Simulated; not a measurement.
# How the band gap of BaScO2F (P4/mmm, No. 123, 5 atoms in the cell; start mp-1227813) moves with the method

No measured value is used here.

```tsv
level (code)	value (eV)	cell (Å³/atom)
LDA	3.13	13.70
PBEsol+SOC	3.12 (indirect)	14.16
r²SCAN+SOC	3.67 (indirect)	14.16
dielectric-dependent PBEsol hybrid	5.45	14.16
HSE06+SOC	4.88 (indirect)	14.16
PBE0	[?]	14.16
r²SCAN0	[?]	14.16
```

Task: Complete the blanks.

Result: 
- PBE0, value (eV): 5.65
- r²SCAN0, value (eV): 6.01

Computed values are for a static lattice. Levels without +SOC have no spin–orbit coupling; where heavier elements are present it shifts gaps, mostly down, and can invert bands.  The dielectric-dependent PBEsol hybrid took an exact-exchange fraction of 0.236 (1/ε∞ as computed). Values are at the PBEsol cell; LDA at the level's own equilibrium cell. Cutoffs and k meshes differ between the levels. The program's density-functional and Hartree–Fock values are scalar-relativistic unless marked +SOC, with PAW data made under PBE.

A start named mp-… is a Materials Project structure, which need not be a measured phase.
